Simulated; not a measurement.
```yaml
crystal:
  lattice:
    - [3.59408, 0.00000, 0.00000]
    - [-1.79704, 3.11256, 0.00000]
    - [0.00000, 0.00000, 23.50601]
  atoms:
    - { symbol: Sn, position: [0.00000, 0.00000, 0.99997] }
    - { symbol: C, position: [0.00000, 0.00000, 0.09392] }
    - { symbol: Sn, position: [0.66667, 0.33333, 0.12498] }
    - { symbol: C, position: [0.66667, 0.33333, 0.21876] }
    - { symbol: Sn, position: [0.33333, 0.66667, 0.24991] }
    - { symbol: C, position: [0.33333, 0.66667, 0.34366] }
    - { symbol: Sn, position: [0.00000, 0.00000, 0.37494] }
    - { symbol: C, position: [0.00000, 0.00000, 0.46890] }
    - { symbol: Sn, position: [0.33333, 0.66667, 0.49994] }
    - { symbol: C, position: [0.33333, 0.66667, 0.59366] }
    - { symbol: Sn, position: [0.66667, 0.33333, 0.62494] }
    - { symbol: C, position: [0.66667, 0.33333, 0.71883] }
    - { symbol: Sn, position: [0.33333, 0.66667, 0.75001] }
    - { symbol: C, position: [0.33333, 0.66667, 0.84392] }
    - { symbol: Sn, position: [0.66667, 0.33333, 0.87497] }
    - { symbol: C, position: [0.66667, 0.33333, 0.96869] }
```

Computed with PBE (plane waves to 420 eV, PAW). Spin–orbit coupling is left out. Its k-point mesh 9×9×2, Fermi–Dirac width 0.01 eV.

**Question.** Which polytype is this, and how does it compare with the cubic form?

**Answer.** SnC 8H (hcchchhc), stacking ACBABCBC, hexagonality 50 %, space group P3m1 (a stacking that need not occur in nature); -1.4 meV/atom against 3C, layer spacing over a = 0.8175 (ideal 0.8165).
